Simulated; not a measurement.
A slab of composition GeH (8 atoms a cell, 9.9 Å from the lowest to the highest atom), a constructed model, named by its composition alone, at the in-plane lattice given

Level of theory: r2SCAN, at the PBE geometry (plane waves to 500 eV, PAW).

Model: 8-atom slab, 6x6x1 mesh, Fermi-Dirac 0.025 eV, dipole correction, single point; on the structure that PBE left; no spin, no spin-orbit, no U.

End structure:

```
CELL_PARAMETERS angstrom
      4.06000     0.00000     0.00000
      2.03000     3.51606     0.00000
      0.00000     0.00000    27.00000
ATOMIC_POSITIONS crystal
  Ge 0.00000 0.00000 0.35467
  Ge 0.33333 0.33333 0.38197
  H  0.00000 0.00000 0.29718
  H  0.33333 0.33333 0.43947
  Ge 0.00000 0.00000 0.57729
  Ge 0.33333 0.33333 0.60459
  H  0.00000 0.00000 0.51978
  H  0.33333 0.33333 0.66208
```

```json
{
 "gap_of_the_slab_on_its_k_mesh": "1.30 eV",
 "highest_filled_level_below_the_top_vacuum_level": "5.10 eV",
 "cost": "roughly 18 core-seconds"
}
```
